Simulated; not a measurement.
Consider ZrB2 (space group P6/mmm, No. 191; a = 3.171 Å, c = 3.542 Å; relaxed with 0.1 eV smearing). Axes: x lies along a and z along c of the hexagonal cell.

Computed with DFT with PBE, PAW potentials and a 420 eV plane-wave cutoff, no spin-orbit coupling.

Strains are applied to the cell and any free atomic positions relax.

One change was made to it. Results:

The shortest interatomic distance decreases by 0.029 Å (1.831 Å → 1.802 Å); the pressure (mean of the normal stresses, compression positive) goes from zero to 5.2 GPa; the energy goes up by 7.5 meV/atom.

Q: What was done to the base?
A) uniaxial strain ε_xx = −3.00 %
B) uniaxial strain ε_xx = +3.00 %
C) uniaxial strain ε_xx = −2.00 %
D) uniaxial strain ε_xx = +2.50 %
E) uniaxial strain ε_xx = +1.00 %

A: C, uniaxial strain ε_xx = −2.00 %. For comparison, the energy relative to the base in the other runs: uniaxial strain ε_xx = −3.00 % gives +17 meV/atom; uniaxial strain ε_xx = +3.00 % gives +15 meV/atom; uniaxial strain ε_xx = +2.50 % gives +11 meV/atom; uniaxial strain ε_xx = +1.00 % gives +1.8 meV/atom.

Stability against distortions was not tested. All final runs are without spin polarisation.
